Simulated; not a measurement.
Start of a relaxation of a bare Ag wire along [111], 13 atoms a period:

```yaml
crystal:
  lattice:
    - [16.50000, 0.00000, 0.00000]
    - [0.00000, 17.00000, 0.00000]
    - [0.00000, 0.00000, 7.18801]
  atoms:
    - { symbol: Ag, position: [0.34598, 0.41369, 0.00000] }
    - { symbol: Ag, position: [0.34598, 0.58631, 0.00000] }
    - { symbol: Ag, position: [0.39732, 0.50000, 0.33333] }
    - { symbol: Ag, position: [0.44866, 0.41369, 0.66667] }
    - { symbol: Ag, position: [0.44866, 0.58631, 0.66667] }
    - { symbol: Ag, position: [0.50000, 0.32738, 0.00000] }
    - { symbol: Ag, position: [0.50000, 0.50000, 0.00000] }
    - { symbol: Ag, position: [0.50000, 0.67262, 0.00000] }
    - { symbol: Ag, position: [0.55134, 0.41369, 0.33333] }
    - { symbol: Ag, position: [0.55134, 0.58631, 0.33333] }
    - { symbol: Ag, position: [0.60268, 0.50000, 0.66667] }
    - { symbol: Ag, position: [0.65402, 0.41369, 0.00000] }
    - { symbol: Ag, position: [0.65402, 0.58631, 0.00000] }
```

All values below come from PBE (plane waves to 420 eV, PAW). Mesh 1×1×10. No spin polarisation. Isolated but for its images some 11 Å away. An idealised model, cut from the bulk lattice. Values not marked SOC lack spin–orbit coupling. Fermi–Dirac width 0.05 eV. Atoms and the period are free.

### Question
What does it relax into, and how much energy is released?

### Answer
The free energy falls by 0.502 eV a period.

```yaml
crystal:
  lattice:
    - [16.50000, 0.00000, 0.00000]
    - [0.00000, 17.00000, 0.00000]
    - [0.00000, 0.00000, 6.78651]
  atoms:
    - { symbol: Ag, position: [0.35157, 0.41683, 0.99998] }
    - { symbol: Ag, position: [0.35157, 0.58317, 0.99998] }
    - { symbol: Ag, position: [0.39444, 0.50000, 0.34029] }
    - { symbol: Ag, position: [0.44722, 0.41128, 0.65971] }
    - { symbol: Ag, position: [0.44722, 0.58872, 0.65971] }
    - { symbol: Ag, position: [0.50000, 0.33365, 0.00000] }
    - { symbol: Ag, position: [0.50000, 0.50000, 0.00000] }
    - { symbol: Ag, position: [0.50000, 0.66635, 0.00000] }
    - { symbol: Ag, position: [0.55278, 0.41128, 0.34029] }
    - { symbol: Ag, position: [0.55278, 0.58872, 0.34029] }
    - { symbol: Ag, position: [0.60556, 0.50000, 0.65971] }
    - { symbol: Ag, position: [0.64843, 0.41683, 0.00002] }
    - { symbol: Ag, position: [0.64843, 0.58317, 0.00002] }
```
